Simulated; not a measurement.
Starting geometry of a relaxation of a model of amorphous silicon (Si96), as a machine-learned potential (CHGNet) left it. It is a model cell: composition and starting density were chosen by hand, and all elements were melted together.

```yaml
crystal:
  lattice:
    - [12.65321, 0.00000, 0.00000]
    - [0.00000, 12.65321, 0.00000]
    - [0.00000, 0.00000, 12.65321]
  atoms:
    - { symbol: Si, position: [0.12818, 0.03618, 0.02817] }
    - { symbol: Si, position: [0.06029, 0.02337, 0.20311] }
    - { symbol: Si, position: [0.17959, 0.99744, 0.71249] }
    - { symbol: Si, position: [0.80195, 0.92750, 0.96245] }
    - { symbol: Si, position: [0.46063, 0.73717, 0.46895] }
    - { symbol: Si, position: [0.08220, 0.98674, 0.55550] }
    - { symbol: Si, position: [0.50395, 0.19130, 0.69420] }
    - { symbol: Si, position: [0.20594, 0.09481, 0.46326] }
    - { symbol: Si, position: [0.94724, 0.01574, 0.68489] }
    - { symbol: Si, position: [0.47315, 0.54209, 0.93909] }
    - { symbol: Si, position: [0.62713, 0.75061, 0.76617] }
    - { symbol: Si, position: [0.83869, 0.08510, 0.36121] }
    - { symbol: Si, position: [0.49821, 0.22758, 0.50845] }
    - { symbol: Si, position: [0.22053, 0.71045, 0.25152] }
    - { symbol: Si, position: [0.04279, 0.74483, 0.67984] }
    - { symbol: Si, position: [0.85306, 0.23986, 0.17467] }
    - { symbol: Si, position: [0.56620, 0.57702, 0.78321] }
    - { symbol: Si, position: [0.45507, 0.54932, 0.51505] }
    - { symbol: Si, position: [0.66305, 0.04587, 0.90530] }
    - { symbol: Si, position: [0.18545, 0.17544, 0.77139] }
    - { symbol: Si, position: [0.21134, 0.89795, 0.23091] }
    - { symbol: Si, position: [0.58795, 0.61851, 0.06547] }
    - { symbol: Si, position: [0.33682, 0.50108, 0.37492] }
    - { symbol: Si, position: [0.19720, 0.49536, 0.89756] }
    - { symbol: Si, position: [0.12572, 0.35005, 0.98810] }
    - { symbol: Si, position: [0.62756, 0.62804, 0.31701] }
    - { symbol: Si, position: [0.10034, 0.86272, 0.81336] }
    - { symbol: Si, position: [0.56450, 0.39723, 0.47774] }
    - { symbol: Si, position: [0.23182, 0.65529, 0.43132] }
    - { symbol: Si, position: [0.44167, 0.90321, 0.02880] }
    - { symbol: Si, position: [0.31323, 0.23758, 0.52130] }
    - { symbol: Si, position: [0.98391, 0.72066, 0.37858] }
    - { symbol: Si, position: [0.21088, 0.76263, 0.94317] }
    - { symbol: Si, position: [0.50504, 0.97990, 0.32615] }
    - { symbol: Si, position: [0.22097, 0.35470, 0.41253] }
    - { symbol: Si, position: [0.71970, 0.45295, 0.57286] }
    - { symbol: Si, position: [0.82687, 0.33369, 0.01390] }
    - { symbol: Si, position: [0.25988, 0.90624, 0.05341] }
    - { symbol: Si, position: [0.12896, 0.45032, 0.66290] }
    - { symbol: Si, position: [0.96665, 0.34924, 0.89129] }
    - { symbol: Si, position: [0.34517, 0.56619, 0.19109] }
    - { symbol: Si, position: [0.94441, 0.26024, 0.55227] }
    - { symbol: Si, position: [0.51960, 0.07173, 0.02799] }
    - { symbol: Si, position: [0.78114, 0.37357, 0.28628] }
    - { symbol: Si, position: [0.61738, 0.77301, 0.57625] }
    - { symbol: Si, position: [0.47927, 0.01125, 0.65257] }
    - { symbol: Si, position: [0.55819, 0.05247, 0.48754] }
    - { symbol: Si, position: [0.47363, 0.81705, 0.86746] }
    - { symbol: Si, position: [0.76970, 0.64352, 0.08621] }
    - { symbol: Si, position: [0.82628, 0.81370, 0.35915] }
    - { symbol: Si, position: [0.97932, 0.53251, 0.40027] }
    - { symbol: Si, position: [0.02864, 0.74769, 0.01886] }
    - { symbol: Si, position: [0.51220, 0.36253, 0.98384] }
    - { symbol: Si, position: [0.99394, 0.92557, 0.95536] }
    - { symbol: Si, position: [0.50878, 0.46356, 0.14450] }
    - { symbol: Si, position: [0.33371, 0.74896, 0.77102] }
    - { symbol: Si, position: [0.89691, 0.51409, 0.83153] }
    - { symbol: Si, position: [0.21805, 0.19032, 0.95521] }
    - { symbol: Si, position: [0.84039, 0.48058, 0.14385] }
    - { symbol: Si, position: [0.75612, 0.08703, 0.19796] }
    - { symbol: Si, position: [0.40243, 0.58508, 0.69057] }
    - { symbol: Si, position: [0.88328, 0.84030, 0.68077] }
    - { symbol: Si, position: [0.77385, 0.83686, 0.13089] }
    - { symbol: Si, position: [0.63707, 0.83466, 0.27295] }
    - { symbol: Si, position: [0.45163, 0.69220, 0.28356] }
    - { symbol: Si, position: [0.13810, 0.50020, 0.48757] }
    - { symbol: Si, position: [0.87907, 0.66316, 0.93881] }
    - { symbol: Si, position: [0.05870, 0.58063, 0.77022] }
    - { symbol: Si, position: [0.88585, 0.94621, 0.24027] }
    - { symbol: Si, position: [0.11760, 0.36135, 0.17239] }
    - { symbol: Si, position: [0.67939, 0.33608, 0.89402] }
    - { symbol: Si, position: [0.77356, 0.86204, 0.53131] }
    - { symbol: Si, position: [0.04860, 0.68434, 0.19643] }
    - { symbol: Si, position: [0.30588, 0.60468, 0.99975] }
    - { symbol: Si, position: [0.30054, 0.83183, 0.49166] }
    - { symbol: Si, position: [0.65468, 0.61095, 0.50123] }
    - { symbol: Si, position: [0.04199, 0.29334, 0.71436] }
    - { symbol: Si, position: [0.33116, 0.26639, 0.70418] }
    - { symbol: Si, position: [0.10230, 0.79887, 0.50928] }
    - { symbol: Si, position: [0.31620, 0.97072, 0.36356] }
    - { symbol: Si, position: [0.52371, 0.77806, 0.13719] }
    - { symbol: Si, position: [0.85872, 0.40343, 0.45891] }
    - { symbol: Si, position: [0.03050, 0.20804, 0.23555] }
    - { symbol: Si, position: [0.73982, 0.04216, 0.51015] }
    - { symbol: Si, position: [0.00925, 0.50551, 0.21629] }
    - { symbol: Si, position: [0.67962, 0.18627, 0.78154] }
    - { symbol: Si, position: [0.81750, 0.14462, 0.64345] }
    - { symbol: Si, position: [0.40327, 0.21221, 0.98792] }
    - { symbol: Si, position: [0.32991, 0.90195, 0.66060] }
    - { symbol: Si, position: [0.58435, 0.93485, 0.77964] }
    - { symbol: Si, position: [0.57199, 0.10326, 0.20394] }
    - { symbol: Si, position: [0.72012, 0.47008, 0.76387] }
    - { symbol: Si, position: [0.79466, 0.79129, 0.83542] }
    - { symbol: Si, position: [0.07449, 0.22108, 0.41599] }
    - { symbol: Si, position: [0.29373, 0.44393, 0.74548] }
    - { symbol: Si, position: [0.60835, 0.43562, 0.29876] }
```

All values below come from PBE, scalar-relativistic without spin-orbit coupling (plane waves to 420 eV, PAW). Sampling: one k-point at (1/4, 1/4, 1/4); Fermi-Dirac width 0.05 eV; no spin polarisation. The cell may change its volume and shape.

Neighbours within Si-Si 2.72 Å count as bonded.

Question: What does the relaxation do?

Answer: The energy falls by 64 meV/atom in 37 steps, and the largest force component goes from 0.79 to 0.015 eV/Å. The run converged. The volume changes by -2.4 %, to 1976.6 Å³ (the energy change holds a step of up to some meV/atom where a fresh plane-wave basis is taken at the new cell). Stress components of up to 0.0 GPa stay. Mean coordination at one set of cut-offs (metal atoms count anions alone where O, N, F or Cl are present): Si 4.04 to 4.04. A later run seeded with moments lost them.

Question: Which 12 atoms move most, and how (Å, apart from the cell's own change and a common shift)?

Answer: 
```tsv
atom	dx	dy	dz
Si65	-1.20	-0.26	-0.73
Si78	0.63	-0.04	1.25
Si5	-0.13	-0.76	-1.07
Si46	0.35	-0.88	-0.71
Si50	-0.97	-0.62	0.22
Si27	0.82	-0.61	-0.11
Si29	-0.41	0.92	0.07
Si41	-0.28	-0.92	-0.23
Si6	-0.57	0.03	-0.76
Si90	-0.52	0.75	-0.13
Si35	-0.19	-0.25	0.84
Si31	-0.21	-0.55	0.62
```
